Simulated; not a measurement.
zinc blende HgSe, (110) cell, strained to CdSe (held in plane at the lattice of CdSe): strain -1.02 and -1.05 % in plane, +0.99 % along the normal after relaxing.

```
CELL_PARAMETERS angstrom
      4.38166     0.00000     0.00000
      0.00000     6.19481     0.00000
      0.00000     0.00000     4.47069
ATOMIC_POSITIONS crystal
  Hg 0.00000 0.99773 0.00000
  Se 0.50000 0.25227 0.00000
  Hg 0.50000 0.49773 0.50000
  Se 0.00000 0.75227 0.50000
```

Levels used, each named beside its values: PBE (plane waves to 420 eV, PAW); HSE06 (plane waves to 420 eV, PAW); HSE06 with spin-orbit coupling (plane waves to 420 eV, PAW). Geometries and values that name no level are of the first. Values not marked SOC have no spin–orbit coupling. Its k-point mesh 7×5×7, Fermi–Dirac width 0.01 eV. HSE06 ran on meshes of its own (5×3×5, 4×3×4); its edges and gaps are taken over the mesh and over extra points off it, mostly where PBE has its edges.

All levels ran on one geometry.

```json
[
 {"level": "PBE", "mesh": "7×5×7", "gap (eV)": "under 0.05", "valence edge over the mean potential (eV)": "–", "conduction edge (eV)": "–"},
 {"level": "HSE06", "mesh": "5×3×5", "gap (eV)": "under 0.05", "valence edge over the mean potential (eV)": "–", "conduction edge (eV)": "–"},
 {"level": "HSE06+SOC", "mesh": "4×3×4", "gap (eV)": "under 0.05", "valence edge over the mean potential (eV)": "–", "conduction edge (eV)": "–"}
]
```
